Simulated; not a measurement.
A 190-atom cell of H interstitial started on O in crystalline InGaZnO4 (ordered Ga and Zn layers), charge +1, off equilibrium (a step of a relaxation). Computed with PBE, PAW (plane waves to 420 eV). Γ-point k-points, no spin polarisation. The relaxation began from host sites, with small random moves. Other starts of this defect can end lower.

```
190
Lattice="-5.034 8.719 0.000 10.068 0.000 0.000 0.000 0.000 -26.111" Properties=species:S:1:pos:R:3 pbc="T T T"
In    -0.027    -0.045    -0.111
In     1.676     0.961   -17.493
In     0.003     1.930    -8.789
Ga    -0.005    -0.039   -20.506
Ga     1.679     0.972   -11.839
Ga    -0.008     1.939    -3.148
Zn     0.006    -0.004    -5.707
Zn     1.697     1.025   -23.111
Zn     0.003     1.929   -14.416
O     -0.006    -0.007    -3.162
O     -0.002    -0.007    -7.714
O      0.004    -0.008   -18.574
O      0.047     0.037   -22.545
O      1.686     0.964    -9.868
O      1.685     0.964   -13.844
O      1.643     0.954   -20.616
O      1.621     0.953   -25.109
O     -0.001     1.933    -1.173
O      0.008     1.942    -5.135
O     -0.005     1.936   -11.858
O      0.006     1.935   -16.419
In     3.356     0.002    -0.090
In     5.043     0.967   -17.491
In     3.356     1.938    -8.794
Ga     3.362     0.000   -20.544
Ga     5.027     0.965   -11.843
Ga     3.348     1.935    -3.147
Zn     3.350    -0.005    -5.717
Zn     5.041     0.966   -23.115
Zn     3.352     1.932   -14.411
O      3.361    -0.003    -3.169
O      3.357    -0.009    -7.707
O      3.363     0.004   -18.569
O      3.394    -0.008   -22.590
O      5.030     0.968    -9.861
O      5.031     0.963   -13.848
O      5.037     0.964   -20.576
O      5.025     0.967   -25.119
O      3.361     1.936    -1.157
O      3.362     1.942    -5.142
O      3.349     1.935   -11.861
O      3.349     1.944   -16.413
In     6.720    -0.005    -0.082
In     8.395     0.970   -17.482
In     6.708     1.943    -8.780
Ga     6.705    -0.005   -20.548
Ga     8.383     0.973   -11.851
Ga     6.720     1.940    -3.147
Zn     6.717    -0.007    -5.714
Zn     8.423     1.015   -23.139
Zn     6.718     1.942   -14.411
O      6.710     0.009    -3.161
O      6.715    -0.002    -7.718
O      6.707    -0.001   -18.580
O      6.723    -0.058   -22.532
O      8.387     0.962    -9.864
O      8.397     0.974   -13.838
O      8.380     0.949   -20.513
O      8.427     0.932   -25.087
O      6.707     1.945    -1.162
O      6.708     1.946    -5.135
O      6.706     1.931   -11.867
O      6.720     1.939   -16.408
In    -1.679     2.904    -0.090
In    -0.001     3.866   -17.488
In    -1.669     4.846    -8.785
Ga    -1.669     2.905   -20.551
Ga     0.001     3.877   -11.856
Ga    -1.681     4.836    -3.146
Zn    -1.675     2.913    -5.717
Zn     0.015     3.914   -23.077
Zn    -1.677     4.838   -14.410
O     -1.673     2.913    -3.158
O     -1.672     2.913    -7.712
O     -1.682     2.905   -18.580
O     -1.704     2.959   -22.533
O      0.008     3.874    -9.873
O      0.007     3.879   -13.838
O     -0.002     3.883   -20.573
O     -0.006     3.869   -25.118
O     -1.686     4.842    -1.162
O     -1.679     4.845    -5.128
O     -1.678     4.852   -11.870
O     -1.676     4.837   -16.407
In     1.672     2.912    -0.079
In     3.358     3.874   -17.480
In     1.681     4.846    -8.793
Ga     1.671     2.912   -20.553
Ga     3.357     3.866   -11.848
Ga     1.686     4.847    -3.145
Zn     1.678     2.911    -5.705
Zn     3.359     3.868   -23.116
Zn     1.683     4.844   -14.424
O      1.680     2.912    -3.155
O      1.676     2.902    -7.717
O      1.685     2.912   -18.572
O      1.639     2.865   -22.563
O      3.359     3.884    -9.868
O      3.364     3.873   -13.838
O      3.359     3.868   -20.573
O      3.363     3.871   -25.113
O      1.671     4.848    -1.163
O      1.672     4.851    -5.140
O      1.679     4.845   -11.874
O      1.685     4.849   -16.416
In     5.029     2.913    -0.079
In     6.708     3.882   -17.486
In     5.030     4.836    -8.783
Ga     5.028     2.905   -20.545
Ga     6.713     3.879   -11.856
Ga     5.035     4.850    -3.150
Zn     5.035     2.904    -5.704
Zn     6.715     3.878   -23.112
Zn     5.028     4.839   -14.421
O      5.034     2.906    -3.153
O      5.029     2.912    -7.714
O      5.029     2.908   -18.580
O      5.033     2.913   -22.551
O      6.710     3.876    -9.860
O      6.716     3.880   -13.848
O      6.713     3.884   -20.571
O      6.706     3.877   -25.110
O      5.027     4.843    -1.170
O      5.038     4.844    -5.145
O      5.037     4.851   -11.869
O      5.039     4.839   -16.408
In    -3.355     5.805    -0.086
In    -1.680     6.774   -17.484
In    -3.356     7.759    -8.783
Ga    -3.364     5.817   -20.549
Ga    -1.669     6.780   -11.848
Ga    -3.350     7.744    -3.140
Zn    -3.353     5.821    -5.714
Zn    -1.725     6.778   -23.157
Zn    -3.356     7.756   -14.410
O     -3.364     5.817    -3.164
O     -3.358     5.808    -7.702
O     -3.359     5.814   -18.581
O     -3.355     5.872   -22.535
O     -1.675     6.775    -9.874
O     -1.685     6.785   -13.837
O     -1.670     6.786   -20.570
O     -1.679     6.780   -25.125
O     -3.353     7.757    -1.161
O     -3.348     7.755    -5.139
O     -3.358     7.747   -11.873
O     -3.351     7.752   -16.420
In     0.005     5.807    -0.077
In     1.677     6.789   -17.494
In    -0.004     7.746    -8.792
Ga     0.004     5.820   -20.553
Ga     1.687     6.784   -11.847
Ga     0.007     7.755    -3.140
Zn     0.000     5.820    -5.708
Zn     1.628     6.775   -23.153
Zn    -0.004     7.751   -14.425
O      0.007     5.811    -3.156
O     -0.008     5.815    -7.706
O      0.000     5.806   -18.566
O     -0.004     5.805   -22.546
O      1.685     6.786    -9.872
O      1.683     6.783   -13.833
O      1.679     6.783   -20.560
O      1.685     6.781   -25.122
O      0.002     7.751    -1.156
O      0.009     7.748    -5.138
O     -0.006     7.756   -11.869
O      0.008     7.753   -16.409
In     3.349     5.812    -0.076
In     5.035     6.774   -17.484
In     3.353     7.753    -8.793
Ga     3.352     5.805   -20.549
Ga     5.028     6.785   -11.854
Ga     3.363     7.756    -3.144
Zn     3.350     5.820    -5.715
Zn     4.974     6.777   -23.124
Zn     3.349     7.755   -14.413
O      3.360     5.808    -3.168
O      3.358     5.809    -7.717
O      3.361     5.820   -18.573
O      3.347     5.826   -22.487
O      5.031     6.784    -9.861
O      5.030     6.779   -13.849
O      4.989     6.821   -20.564
O      4.983     6.779   -25.085
O      3.347     7.753    -1.164
O      3.359     7.742    -5.135
O      3.353     7.745   -11.859
O      3.361     7.757   -16.413
H     -0.018     0.041   -23.488
```

Question: Which atoms (counted from 1) feel the largest forces, and how much energy is released by the end of this relaxation?

Answer: 
| atom | Fx | Fy | Fz | size (eV/Å) |
|---|---|---|---|---|
| Zn50 | -2.54 | 1.12 | 0.38 | 2.80 |
| H190 | 0.00 | -0.14 | -2.50 | 2.51 |
| Ga4 | -0.23 | 0.80 | 2.28 | 2.43 |
| Zn8 | 2.27 | 0.41 | -0.30 | 2.32 |
| Zn176 | 0.22 | -2.21 | 0.18 | 2.23 |
| O58 | 0.82 | -0.05 | -0.88 | 1.20 |
Relaxation lowers the energy by 1.82 eV.
